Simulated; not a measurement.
CuI, alloy series

Consider CuI in the zinc blende structure (space group F-43m, No. 216; a = 6.078 Å).

The other end (x = 1) is CuCl in the zinc blende structure (space group F-43m, No. 216): 19.94 Å³/atom, gap 0.52 eV.

Cl replaces a fraction x of I; each row is one arrangement (x, atoms in the cell, starting space group or random), fully relaxed.

Method: DFT with PBE, PAW potentials and a 420 eV plane-wave cutoff, no spin-orbit coupling, earlier PAW set.

```
Cl fraction x          volume per atom (Å³/atom)
---------------------  -------------------------
0                                         28.064
0.25 (P-43m, 8 atoms)                          ?
0.5 (R3m, 4 atoms)                        24.157
0.75 (Amm2, 8 atoms)                      21.974
0.75 (Pmm2, 8 atoms)                      21.853
1                                         19.938
```

Q: Fit V(x) = (1 − x) V(0) + x V(1) − b x(1 − x) with the ends held (b = 0 is Vegard's rule) to the rows shown and predict the withheld row.

A: Least squares on the printed values gives b = -0.14 Å³/atom, against 26.032 Å³/atom from the straight line alone (largest residual 0.142 Å³/atom); this predicts 26.058 Å³/atom, and the run gives 26.039 Å³/atom, 0.019 lower.

Each cell is one ordered arrangement of few atoms, which overstates ordering effects compared with a random alloy. With I present, leaving out spin-orbit coupling can change the band edges. Whether these cells are dynamically stable was not tested. No Hubbard U is applied. All final runs are without spin polarisation.
